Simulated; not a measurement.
```
CELL_PARAMETERS angstrom
     11.39123     0.00000     0.00000
     -5.69562     9.86509     0.00000
      0.00000     0.00000    27.70000
ATOMIC_POSITIONS crystal
  S  0.17901 0.05098 0.32398
  S  0.25679 0.35815 0.32353
  S  0.33333 0.66667 0.32302
  S  0.40980 0.97492 0.32346
  S  0.48739 0.28200 0.32373
  S  0.56512 0.59020 0.32346
  S  0.64185 0.89864 0.32353
  S  0.71800 0.20539 0.32373
  S  0.79461 0.51261 0.32373
  S  0.87197 0.82099 0.32398
  S  0.94902 0.12803 0.32398
  S  0.02508 0.43488 0.32346
  S  0.10136 0.74321 0.32353
  W  0.12848 0.17944 0.38089
  W  0.20541 0.48680 0.38001
  W  0.28139 0.79459 0.38001
  W  0.35865 0.10275 0.38069
  W  0.43677 0.41082 0.38043
  W  0.51320 0.71861 0.38001
  W  0.58918 0.02594 0.38043
  W  0.66667 0.33333 0.38071
  W  0.74410 0.64135 0.38069
  W  0.82056 0.94904 0.38089
  W  0.89725 0.25590 0.38069
  W  0.97406 0.56323 0.38043
  W  0.05096 0.87152 0.38089
  S  0.17939 0.05095 0.43786
  S  0.25804 0.36005 0.43715
  S  0.33333 0.66667 0.43629
  S  0.40868 0.97349 0.43707
  S  0.48746 0.28267 0.43761
  S  0.56481 0.59132 0.43707
  S  0.63995 0.89798 0.43715
  S  0.71733 0.20479 0.43761
  S  0.79521 0.51254 0.43761
  S  0.87156 0.82061 0.43786
  S  0.94905 0.12844 0.43786
  S  0.02651 0.43519 0.43707
  S  0.10202 0.74196 0.43715
  Se 0.33333 0.66667 0.55566
  Se 0.50112 0.99985 0.55497
  Se 0.33301 0.16663 0.55466
  Se 0.49873 0.49888 0.55497
  Se 0.66687 0.83215 0.55508
  Se 0.66667 0.33333 0.55435
  Se 0.83361 0.66699 0.55466
  Se 0.00000 0.00000 0.55469
  Se 0.83337 0.16639 0.55466
  Se 0.00015 0.50127 0.55497
  Se 0.16785 0.83473 0.55508
  Se 0.16527 0.33313 0.55508
  W  0.33387 0.83394 0.61588
  W  0.50026 0.16685 0.61530
  W  0.33263 0.33278 0.61561
  W  0.50007 0.66613 0.61588
  W  0.66722 0.99985 0.61561
  W  0.66659 0.49974 0.61530
  W  0.83368 0.83320 0.61562
  W  0.99952 0.16632 0.61562
  W  0.83315 0.33341 0.61530
  W  0.00015 0.66737 0.61561
  W  0.16680 0.00048 0.61562
  W  0.16606 0.49993 0.61588
  Se 0.33333 0.66667 0.67665
  Se 0.50085 0.00075 0.67636
  Se 0.33373 0.16674 0.67628
  Se 0.49990 0.49915 0.67636
  Se 0.66704 0.83315 0.67649
  Se 0.66667 0.33333 0.67604
  Se 0.83301 0.66627 0.67628
  Se 0.00000 0.00000 0.67642
  Se 0.83326 0.16699 0.67628
  Se 0.99925 0.50010 0.67636
  Se 0.16685 0.83388 0.67649
  Se 0.16612 0.33296 0.67649
```

Computed with PBE+D3(BJ) (plane waves to 420 eV, PAW). No spin–orbit coupling; with elements this heavy it can move edges by tenths of an eV. Its k-point mesh 3×3×1, Fermi–Dirac width 0.01 eV. A dipole correction is on.

Q: Name the layers and their stacking, and give its binding, gap and band alignment.

A: WSe2 (√12×√12) on WS2 (√13×√13), twisted by 16.1° (WS2 trigonal-prismatic (1H); WSe2 trigonal-prismatic (1H); layers strained to one cell).
- step of the vacuum level across the stack (top less bottom): -0.05 eV
- in-plane strain of WSe2 against the same sheet relaxed alone: +0.1 %
- interaction energy of the frozen layers: -28.5 meV/Å²
- interaction energy without the D3 term at this geometry: +6.6 meV/Å²
- PBE gap over the mesh and listed points off it: 1.34 eV
- valence and conduction edges under the vacuum level of the lower face: 5.12 and 3.78 eV
- valence and conduction offsets, upper less lower, from the shift of the potential inside the sheets: +0.57 and +0.31 eV
- pair of offsets from the separate layers' vacuum levels: +0.62 and +0.36 eV
- alignment: type II (staggered)
